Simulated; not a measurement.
Starting geometry of a relaxation of a model of amorphous Hf10Si10O40, as a machine-learned potential (CHGNet) left it. It is a model cell: composition and starting density were chosen by hand, and all elements were melted together.

```yaml
crystal:
  lattice:
    - [9.38808, 0.00000, 0.00000]
    - [0.00000, 9.38808, 0.00000]
    - [0.00000, 0.00000, 9.38808]
  atoms:
    - { symbol: Hf, position: [0.41484, 0.76468, 0.44088] }
    - { symbol: Hf, position: [0.88435, 0.48642, 0.25661] }
    - { symbol: Hf, position: [0.69937, 0.27045, 0.47260] }
    - { symbol: Hf, position: [0.92165, 0.43255, 0.77605] }
    - { symbol: Hf, position: [0.72578, 0.67129, 0.98421] }
    - { symbol: Hf, position: [0.14546, 0.30132, 0.02759] }
    - { symbol: Hf, position: [0.20230, 0.08839, 0.75128] }
    - { symbol: Hf, position: [0.36807, 0.60797, 0.90501] }
    - { symbol: Hf, position: [0.02050, 0.77734, 0.76139] }
    - { symbol: Hf, position: [0.31344, 0.27615, 0.38497] }
    - { symbol: Si, position: [0.99021, 0.14382, 0.27159] }
    - { symbol: Si, position: [0.44755, 0.12698, 0.09905] }
    - { symbol: Si, position: [0.51086, 0.92659, 0.87176] }
    - { symbol: Si, position: [0.45452, 0.34370, 0.69835] }
    - { symbol: Si, position: [0.67207, 0.27285, 0.91643] }
    - { symbol: Si, position: [0.89134, 0.02058, 0.96708] }
    - { symbol: Si, position: [0.13016, 0.54252, 0.50626] }
    - { symbol: Si, position: [0.69990, 0.92933, 0.61976] }
    - { symbol: Si, position: [0.52963, 0.51934, 0.22832] }
    - { symbol: Si, position: [0.16046, 0.96936, 0.46022] }
    - { symbol: O, position: [0.01143, 0.01369, 0.38280] }
    - { symbol: O, position: [0.81466, 0.37756, 0.60515] }
    - { symbol: O, position: [0.38349, 0.43888, 0.27236] }
    - { symbol: O, position: [0.13357, 0.89473, 0.61418] }
    - { symbol: O, position: [0.86855, 0.25571, 0.32457] }
    - { symbol: O, position: [0.48586, 0.31498, 0.52632] }
    - { symbol: O, position: [0.79623, 0.65196, 0.17412] }
    - { symbol: O, position: [0.59385, 0.26131, 0.76191] }
    - { symbol: O, position: [0.84420, 0.84213, 0.64965] }
    - { symbol: O, position: [0.36001, 0.96472, 0.79713] }
    - { symbol: O, position: [0.89938, 0.63215, 0.86697] }
    - { symbol: O, position: [0.57162, 0.83106, 0.55661] }
    - { symbol: O, position: [0.20148, 0.72301, 0.86435] }
    - { symbol: O, position: [0.53790, 0.75511, 0.88575] }
    - { symbol: O, position: [0.44045, 0.13812, 0.27057] }
    - { symbol: O, position: [0.52263, 0.67995, 0.29251] }
    - { symbol: O, position: [0.26553, 0.45864, 0.00295] }
    - { symbol: O, position: [0.54042, 0.55232, 0.05725] }
    - { symbol: O, position: [0.97426, 0.41409, 0.08729] }
    - { symbol: O, position: [0.27921, 0.62916, 0.51499] }
    - { symbol: O, position: [0.74474, 0.43139, 0.91075] }
    - { symbol: O, position: [0.56225, 0.25183, 0.04728] }
    - { symbol: O, position: [0.71477, 0.07056, 0.51721] }
    - { symbol: O, position: [0.16486, 0.37493, 0.50333] }
    - { symbol: O, position: [0.29241, 0.14231, 0.01949] }
    - { symbol: O, position: [0.51613, 0.97853, 0.03821] }
    - { symbol: O, position: [0.66486, 0.43073, 0.30498] }
    - { symbol: O, position: [0.02747, 0.58437, 0.37312] }
    - { symbol: O, position: [0.14065, 0.23139, 0.25010] }
    - { symbol: O, position: [0.02736, 0.98641, 0.85890] }
    - { symbol: O, position: [0.31573, 0.26534, 0.75654] }
    - { symbol: O, position: [0.45058, 0.51037, 0.73729] }
    - { symbol: O, position: [0.80250, 0.15980, 0.91345] }
    - { symbol: O, position: [0.63676, 0.98753, 0.77255] }
    - { symbol: O, position: [0.05621, 0.27592, 0.82961] }
    - { symbol: O, position: [0.80597, 0.87529, 0.98675] }
    - { symbol: O, position: [0.24138, 0.11066, 0.52812] }
    - { symbol: O, position: [0.26801, 0.88899, 0.35463] }
    - { symbol: O, position: [0.04150, 0.57670, 0.65441] }
    - { symbol: O, position: [0.96821, 0.08338, 0.11139] }
```

All values below come from PBE, scalar-relativistic without spin-orbit coupling (plane waves to 420 eV, PAW). Sampling: the zone centre alone; Fermi-Dirac width 0.02 eV; no spin polarisation. The cell may change its volume and shape.

Cut-offs for bonds: Hf-Hf 3.34 Å, Hf-Si 2.89 Å, Hf-O 2.66 Å, Si-Si 2.60 Å, Si-O 1.90 Å, O-O 1.58 Å. Two cations that share two anions don't count as bonded, nor two that share one unless they lie closer than Hf-Hf 3.25 Å, Hf-Si 2.81 Å, Si-Si 2.38 Å.

### Question
What does the relaxation do?

### Answer
The energy falls by 21 meV/atom in 15 steps, and the largest force component goes from 0.33 to 0.010 eV/Å. The calculation finished and met its thresholds. The volume changes by +6.8 %, to 883.7 Å³ (the energy change holds a step of up to some meV/atom where a fresh plane-wave basis is taken at the new cell). Stress components of up to 0.1 GPa stay. Mean coordination at one set of cut-offs (metal atoms count anions alone where O, N, F or Cl are present): Hf 5.30 to 5.40, Si 4.00 to 4.00, O 2.33 to 2.35.

### Question
Which 6 atoms move most, and how (Å, apart from the cell's own change and a common shift)?

### Answer

| atom | dx | dy | dz |
|---|---|---|---|
| O42 | -0.15 | -0.06 | -0.36 |
| O44 | 0.25 | 0.17 | 0.04 |
| O35 | -0.12 | 0.11 | -0.26 |
| O28 | 0.15 | -0.01 | -0.24 |
| O58 | 0.10 | 0.18 | 0.20 |
| O41 | 0.08 | -0.23 | -0.12 |
